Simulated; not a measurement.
CdS with two functionals, 7 layers

The reference is CdS in the zinc blende structure (space group F-43m, No. 216; a = 5.9266 Å). Axes: x, y, z lie along the cube axes.

(Cell as relaxed with PBE.)

Levels (PAW): PBE (420 eV, no spin-orbit coupling); r2SCAN (500 eV, no spin-orbit coupling).

Each level relaxes its own structure.

| base | PBE | r2SCAN |
|---|---|---|
| volume per atom | 26.02 Å³ | 25.38 Å³ |
| lattice parameter a | 5.927 Å | 5.878 Å |
| band gap | 1.04 eV | 1.54 eV |

Now apply this change: a free-standing slab of 7 layers (14 atoms, 2 a layer) is cut normal to [110], with 15 Å of vacuum and the in-plane cell held at bulk.

| quantity | PBE | r2SCAN |
|---|---|---|
| band gap | 1.42 eV | 1.86 eV |
| valence-band top at Γ (three highest levels, from the VBM) | 0.00, -0.06, -0.12 eV | 0.00, -0.05, -0.13 eV |
| excess energy per area of both faces (slab less bulk energy over the cell's area: twice a surface energy) | 0.71 J/m² | 0.93 J/m² |
| gap character | direct at Γ | direct at Γ |

PBE's band gap lies 0.44 eV below r2SCAN's; PBE's excess energy per area of both faces lies 0.22 J/m² below r2SCAN's; the two agree on the gap character. Neither level is exact; r2SCAN is the comparison here, not a measurement.

The excess energy carries the mismatch between the slab's and the bulk's meshes. No phonon test of stability was made. Labels are those of the standard path for the cell's own space group.
